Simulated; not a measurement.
Take TaAs (space group I4_1md, No. 109; a = 3.463 Å, c = 11.733 Å) as the base.

Computed with PBE, no spin-orbit coupling.

Base values:

```
Property                        Result
-----------------------------  -------
c/a ratio                        3.388
Shortest interatomic distance  2.622 Å
```

Perturbation: every As is replaced by N; the structure is relaxed again.

Tabulated Pauling electronegativity and covalent radius: As 2.18, 1.19 Å; N 3.04, 0.71 Å.

Problem. How does this affect the c/a ratio?

Solution. The c/a ratio goes up by 0.142, from 3.388 to 3.530.

Problem. Predict the new shortest interatomic distance.

Solution. The shortest interatomic distance decreases by 0.3964 Å (2.622 Å → 2.225 Å).

No phonon test of stability was made. As relaxed here, TaN is a hypothetical phase, not in the database extracts checked. The final runs are not spin-polarised.
